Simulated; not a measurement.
The parent structure is Mg2Si (space group Fm-3m, No. 225; a = 6.3379 Å).

Structures relaxed with r2SCAN (PAW; 500 eV plane waves; no spin-orbit coupling).

Base:

Simulated powder pattern, Co Kα, λ = 1.79026 Å (kinematic, ideal powder, no thermal factors, no anomalous dispersion; the 8 strongest lines at most, above 2 %, up to 2θ = 90°):

| 2θ (°) | I/Imax (%) | hkl |
|---|---|---|
| 28.32 | 37 | (111) |
| 32.82 | 11 | (200) |
| 47.09 | 100 | (220) |
| 55.86 | 15 | (311) |
| 68.80 | 16 | (400) |
| 76.00 | 6.3 | (331) |
| 78.34 | 3.4 | (420) |
| 87.56 | 34 | (422) |

After one change:

Simulated powder pattern, Co Kα, λ = 1.79026 Å (kinematic, ideal powder, no thermal factors, no anomalous dispersion; the 8 strongest lines at most, above 2 %, up to 2θ = 90°):

```csv
2θ (°),I/Imax (%)
29.52,37
34.22,11
49.17,100
58.39,15
61.26,2.9
72.08,16
79.75,6.3
82.26,3.3
```

Q: Name the change that was made.
A. pressure 30 GPa
B. pressure 22.5 GPa
C. pressure 9 GPa
D. pressure −1 GPa

A: C, pressure 9 GPa. Its volume per atom is 18.78 Å³ against 21.22 Å³, and its space group is Fm-3m (No. 225).

Load acts through the strain it causes; cell and atoms are relaxed under it. Stability against distortions was not tested. Competing high-pressure phases were not computed. All final runs are without spin polarisation.
